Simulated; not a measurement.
```
CELL_PARAMETERS angstrom
      3.21814     0.00000     0.00000
     -1.60907     2.78699     0.00000
      0.00000     0.00000    15.14205
ATOMIC_POSITIONS crystal
  Al 0.33333 0.66667 0.99721
  N  0.33333 0.66667 0.12364
  Al 0.66667 0.33333 0.16067
  N  0.66667 0.33333 0.28700
  Al 0.33333 0.66667 0.32404
  N  0.33333 0.66667 0.45037
  Al 0.66667 0.33333 0.48730
  N  0.66667 0.33333 0.61387
  Ga 0.33333 0.66667 0.65602
  N  0.33333 0.66667 0.78741
  Ga 0.66667 0.33333 0.82907
  N  0.66667 0.33333 0.96079
```

Level of theory: PBE (plane waves to 420 eV, PAW). Spin–orbit coupling is left out; PBE gaps are too small against experiment. Its k-point mesh 9×9×2, Fermi–Dirac width 0.01 eV.

**Question.** This cell holds two materials in layers. Name them, and give its gap.

**Answer.** A (0001) superlattice of 4 layers of AlN and 2 of GaN (both in the wurtzite type), in-plane lattice that of GaN; the cell holds Al4N6Ga2.
```
Property                                                                                Value
----------------------------------------------------------------------  ---------------------
strain of bulk AlN held on this lattice, in plane and along the normal  +2.81 %, then -1.69 %
PBE gap of the superlattice over the mesh and listed points off it                    2.69 eV
```
